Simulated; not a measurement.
**What K vacancy does to KNbO3**

Base system: a 15-atom supercell of KNbO$_{3}$ in the cubic perovskite structure (space group Pm-3m, No. 221; a = 3.9962 Å) at its relaxed geometry.

Now apply this change: one K atom is removed, atoms relaxed at fixed cell, starting from a slightly rattled geometry.

Level of theory: r2SCAN, PAW, cutoff 500 eV, no spin-orbit coupling. Γ-centred 4×5×5 mesh, Fermi–Dirac width 0.01 eV.

The pressure goes from zero to -0.7 GPa and the largest displacement of a host atom from its site in the perfect cell amounts to 0.16 Å. The mean distance from the defect site to its nearest host atoms stays essentially unchanged (283 pm against 282 pm).

Other magnetic orders, which the real material may have, were not ruled out. In so small a cell the defect repeats every few ångströms: this is an ordered compound, not a dilute defect. A case with no gap was solved on a k-mesh chosen for an insulator, which is coarse for it. No Hubbard U is applied, and correlation can decide whether such a compound is a metal. Many cubic perovskites are stable only at high temperature; tilts and polar distortions were not tested. The defect cell is spin-polarised and ends with 1.0 μB. This is not the structure that KNbO3 has at room temperature and ambient pressure.
